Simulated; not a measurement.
Base system: CsPbBr3 in the cubic perovskite structure (space group Pm-3m, No. 221; a = 5.872 Å). Axes: x, y, z lie along the cube axes.

Method: Kohn–Sham DFT with the PBEsol functional, run with PAW and 420 eV plane waves, no spin-orbit coupling.

One thing is altered: uniaxial strain ε_zz = +1.20 %, all other strain components held at zero, atoms relaxed at fixed cell.

Problem. Predict the stress tensor and what it implies for the stiffness.

Solution. Stress of the strained cell less that of the base (GPa, compression positive):
```
  -0.07    0.00    0.00
   0.00   -0.07    0.00
   0.00    0.00   -0.58
```

Then −Δσ_ii/ε with ε = 0.0120 gives relaxed-ion elastic constants: C33 ≈ 48 GPa.

No phonon test of stability was made. Many cubic perovskites are stable only at high temperature; tilts and polar distortions were not tested. This is not the structure that CsPbBr3 has at room temperature and ambient pressure.
